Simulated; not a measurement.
Predicting a run: wurtzite CdS (P6_3mc), hydrostatic pressure (both signs)

Cell and atoms relaxed with PBEsol to each stress σ (compression positive); gaps by PBEsol with spin-orbit coupling, rigid bands (plane waves, PAW). Unloaded cell: a = 4.1243 Å, b = 4.1243 Å, c = 6.7092 Å, α = 90.00°, β = 90.00°, γ = 120.00°.

```
σ (GPa)  ln(V/V₀) (%)  gap (eV)
-------  ------------  --------
0                   0     1.081
-2.00            3.54     1.002
5.00            -6.98     1.227
10.00          -12.33     1.328
```

Q: Fit E_g = 1.081 eV + aσ + bσ² and ε = cσ + dσ² to the loaded rows by least squares.

A: a = 0.0353 eV/GPa, b = -0.00108 eV/GPa²; c = -1.62 %/GPa, d = 0.0390 %/GPa².

Q: One run was withheld, at σ = 2.00 GPa. Predict its gap and its ln(V/V₀), then set them beside the run.

A: E_g = 1.081 + (0.0353)(2.00) + (-0.00108)(2.00)² = 1.147 eV and ε = (-1.62)(2.00) + (0.0390)(2.00)² = -3.08 %. The run gave 1.145 eV and -3.06 %, misses of 0.002 eV and 0.02 percentage points.

Gaps are resolved to about 0.01 eV; third decimals are kept for the arithmetic. Every relaxation keeps the wurtzite phase (space group P6_3mc under this load), so a transition, a distortion that breaks the symmetry or fracture can't show.
